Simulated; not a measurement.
Start of a relaxation of zinc blende ZnS, (001) cell, strained to ZnSe +1.0% (held in plane at the lattice of ZnSe strained by +1 %):

```
CELL_PARAMETERS angstrom
      4.09451     0.00000     0.00000
      0.00000     4.09451     0.00000
      0.00000     0.00000     5.19971
ATOMIC_POSITIONS crystal
  Zn 0.00000 0.00000 0.00000
  S  0.50000 0.00000 0.25000
  Zn 0.50000 0.50000 0.50000
  S  0.00000 0.50000 0.75000
```

Level of theory: PBE (plane waves to 420 eV, PAW). No spin–orbit coupling. Its k-point mesh 8×8×6, Fermi–Dirac width 0.01 eV.

Held fixed: cell quantities a, b, angles; free forces relaxed under 0.01 eV/Å.

Problem. What does it relax into, and how much energy is released?

Solution. The energy falls by 0.020 eV, and the end has space group I-4m2, which the start had and the run cannot lower.

```
CELL_PARAMETERS angstrom
      4.09451     0.00000     0.00000
      0.00000     4.09451     0.00000
      0.00000     0.00000     5.02217
ATOMIC_POSITIONS crystal
  Zn 0.00000 0.00000 0.00000
  S  0.50000 0.00000 0.25000
  Zn 0.50000 0.50000 0.50000
  S  0.00000 0.50000 0.75000
```
